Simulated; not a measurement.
A set of cells, compared by their density of states at the Fermi level.

Cell A: LaC2 (I4/mmm), 3 atoms in the cell, k-point mesh 10×10×10 on the run's own vectors.
```
CELL_PARAMETERS angstrom
      3.95339     0.00000     0.00000
      0.00000     3.95339     0.00000
     -1.97669    -1.97669     3.28867
ATOMIC_POSITIONS crystal
  La 0.00000 0.00000 0.00000
  C  0.40216 0.40216 0.80432
  C  0.59784 0.59784 0.19568
```

Cell B: YC2 (I4/mmm), 3 atoms in the cell; this is a cell from a database of computed structures that this text hasn't matched to a measured one, k-point mesh 12×12×12 on the run's own vectors.
```yaml
crystal:
  lattice:
    - [3.67702, 0.00000, 0.00000]
    - [0.00000, 3.67702, 0.00000]
    - [-1.83851, -1.83851, 3.09173]
  atoms:
    - { symbol: Y, position: [0.00000, 0.00000, 0.00000] }
    - { symbol: C, position: [0.39545, 0.39545, 0.79091] }
    - { symbol: C, position: [0.60455, 0.60455, 0.20909] }
```

Plane-wave PAW calculations with the program, its default PAW set, cutoff 500 eV. The structures are at rest with r2SCAN. Neutral cells; Fermi-Dirac smearing of at most 0.05 eV in the solids, energies taken to zero width. Spin-orbit coupling is left out. A dispersion term ran beside these levels; it doesn't touch the electrons. Both spins, broadened by a Gaussian of 0.2 eV on the run's mesh.

### Question
Give the density of states at the Fermi level (states/eV per atom) at the level r2SCAN, cell by cell.

### Answer
| system | r2SCAN |
|---|---|
| A | 0.33 |
| B | 0.26 |

With r2SCAN the value of A exceeds that of B; by how much depends on the broadening.
